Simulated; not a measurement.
Cost and result by functional for the surface energy of the (100) surface of rutile-type MgF2 in its 1x1 cell (cut with top plane F, bottom plane F), outermost plane spacing 0.92 Å in the ideal cut, in the program (plane waves, PAW). Single points on the PBE structure, on one kind of machine; costs are rough ratios of the slab run's core time (references not counted) to the cheapest single point. r2SCAN's cost holds its higher cutoff (500 against 420 eV). Differences are taken against HSE06 for comparison alone: no measured value is at hand, so the table doesn't rank accuracy. HSE06 ran on a coarser k-mesh, which lowers its cost and carries part of its shift.

Set-up: 15 atoms, F10Mg5, 11.2 Å thick at the start; mesh 8x6x1; 0.025 eV smearing; dipole correction on; all atoms relaxed; start symmetry kept, larger cells not searched; no spin, no spin-orbit, no U. These notes are the PBE run's.

| functional | relative cost | surface energy (J/m²) | less HSE06 (J/m²) |
|---|---|---|---|
| PBEsol | 1 | 0.74 | 0.02 |
| RPBE | 1 | 0.49 | -0.22 |
| LDA | 1 | 0.92 | 0.20 |
| r2SCAN | 2 | 0.87 | 0.15 |
| HSE06 | 8 | 0.71 | 0.00 |
| PBE (the relaxed run's value) | – | 0.65 | -0.06 |

The values span 0.43 J/m², while the single points' costs differ by a factor of roughly 8. Differences are of unrounded values.

The program is an electronic-structure code.
